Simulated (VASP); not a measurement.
# Bulk modulus of insulating or semiconducting compounds of the antifluorite structure type: PBEsol against PBE

VASP (plane waves, PAW); cells keep the symmetry of their structure type. Static lattice, from a third-order Birch-Murnaghan fit over five volumes at each level.

Here x stands for PBE B0 and y for PBEsol B0.

| solid | PBE B0 (GPa) | PBEsol B0 (GPa) | cut-off (eV) |
|---|---|---|---|
| K2S | 18.3 | 20.0 | 520 |
| Li2Se | 33.7 | 35.2 | 520 |
| Li2S | 40.6 | 42.2 | 520 |
| Mg2Sn | 41.0 | 43.9 | 520 |
| Mg2Ge | 50.6 | 53.4 | 520 |
| Mg2Si | 54.8 | 56.8 | 520 |
| Li2O | 80.7 | 83.6 | 520 |
| Be2C | 201.3 | ? | 520 |

### Question
Fit y against x with a straight line, and predict the withheld value at x = 201.3.

### Answer
With u = x - 46, the rows have u = -27.700, -12.300, -5.400, -5.000, 4.600, 8.800, 34.700. Means: u -0.32857, y 47.87. About the means, the sum of products is 2322.2 and the sum of squares of u is 2274.7; the slope is their ratio. Least squares gives y = 48.21 + 1.0209·u. Residuals (row less fit): 0.07, -0.45, -0.50, 0.79, 0.49, -0.39, -0.04; standard error 0.55 (degrees of freedom: 5). The slope is 1.02 with a standard error of 0.011. At the withheld row, u = 155.300, so y = 48.21 + 1.0209 × 155.300 = 206.76 GPa. The calculation gives 205.2 GPa, 1.56 GPa below the prediction (0.8 % of the range of y in the table). The row lies outside the fitted rows, so this is an extrapolation. From the scatter of the fitted rows alone, a prediction at this place has a standard error of 1.87 GPa, so the miss is 0.8 times that.

The rows are a random draw from the solids of this series computed here; series whose standard error about the line passes 12 to 30 % of the range of y, or with no trend, aren't shown in this form.
